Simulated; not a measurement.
# Point defects in Rh

Base system: a 12-atom supercell of Rh in the fcc (Cu type) structure (space group Fm-3m, No. 225) at its relaxed geometry.

```yaml
crystal:
  lattice:
    - [0.00000, 3.83006, 3.83006]
    - [3.83006, -3.83006, 3.83006]
    - [3.83006, 3.83006, 0.00000]
  atoms:
    - { symbol: Rh, position: [0.00000, 0.00000, 0.00000] }
    - { symbol: Rh, position: [0.00000, 0.00000, 0.50000] }
    - { symbol: Rh, position: [0.16667, 0.33333, 0.16667] }
    - { symbol: Rh, position: [0.16667, 0.33333, 0.66667] }
    - { symbol: Rh, position: [0.33333, 0.66667, 0.33333] }
    - { symbol: Rh, position: [0.33333, 0.66667, 0.83333] }
    - { symbol: Rh, position: [0.50000, 0.00000, 0.00000] }
    - { symbol: Rh, position: [0.50000, 0.00000, 0.50000] }
    - { symbol: Rh, position: [0.66667, 0.33333, 0.16667] }
    - { symbol: Rh, position: [0.66667, 0.33333, 0.66667] }
    - { symbol: Rh, position: [0.83333, 0.66667, 0.33333] }
    - { symbol: Rh, position: [0.83333, 0.66667, 0.83333] }
```

One neutral defect a cell, atoms relaxed at fixed cell.

Level of theory: PBE, PAW, 420 eV (spin-orbit coupling left out).

```tsv
change	largest displacement of a host atom from its site in the perfect cell	pressure
perfect supercell	–	0.0 GPa
Rh interstitial (started 1.66 Å from the nearest host atom)	0.83 Å	50.0 GPa
Bi on a Rh site, symmetric start	0.06 Å	13.9 GPa
H interstitial (started 1.92 Å from the nearest host atom), symmetric start	0.03 Å	4.0 GPa
Li interstitial (started 1.92 Å from the nearest host atom)	0.16 Å	17.3 GPa
C on a Rh site	0.36 Å	-1.8 GPa
```

The cell is small, so the values are those of an ordered compound at a high defect concentration; dilute-limit values will differ. Defects with a symmetric start kept the site's symmetry and may sit on a saddle; the others started slightly shaken. The final runs are not spin-polarised. An odd electron count without spin: Rh12H, LiRh12 and Rh11C.
